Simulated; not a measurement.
```yaml
crystal:
  lattice:
    - [3.54132, 0.00000, 0.00000]
    - [-1.77066, 3.06688, 0.00000]
    - [0.00000, 0.00000, 31.58000]
  atoms:
    - { symbol: S, position: [0.66667, 0.33333, 0.30955] }
    - { symbol: Pt, position: [0.00000, 0.00000, 0.34924] }
    - { symbol: S, position: [0.33333, 0.66667, 0.38784] }
    - { symbol: S, position: [0.66667, 0.33333, 0.46106] }
    - { symbol: Pt, position: [0.00000, 0.00000, 0.50000] }
    - { symbol: S, position: [0.33333, 0.66667, 0.53895] }
    - { symbol: S, position: [0.66667, 0.33333, 0.61215] }
    - { symbol: Pt, position: [0.00000, 0.00000, 0.65075] }
    - { symbol: S, position: [0.33333, 0.66667, 0.69044] }
```

Values marked by level come from PBE+D3(BJ) (plane waves to 420 eV, PAW); PBE+D3(BJ) with spin-orbit coupling (plane waves to 420 eV, PAW). Geometries and values that name no level are of the first. Values not marked SOC have no spin–orbit coupling; PBE gaps are too small against experiment. Its k-point mesh 9×9×1, Fermi–Dirac width 0.01 eV. A dipole correction is on.

Name the layers and their stacking, and give its gap.

3 layers of PtS2, started at parallel, no shift (PtS2 octahedral (1T); facing atoms over hollows or bridges).
| Property | Result |
|---|---|
| step of the vacuum level across the stack (top less bottom) | 0.00 eV |
| bonding between the layers | van der Waals, with some covalent character between the facing S atoms; each PtS2 sheet stays intact |
| PBE gap over the mesh and listed points off it | 0.78 eV, indirect (lowest direct gap 1.14 eV) |
| valence and conduction edges under the vacuum level of the lower face | 5.46 and 4.68 eV |
| PBE+SOC gap at the same geometry | 0.72 eV |
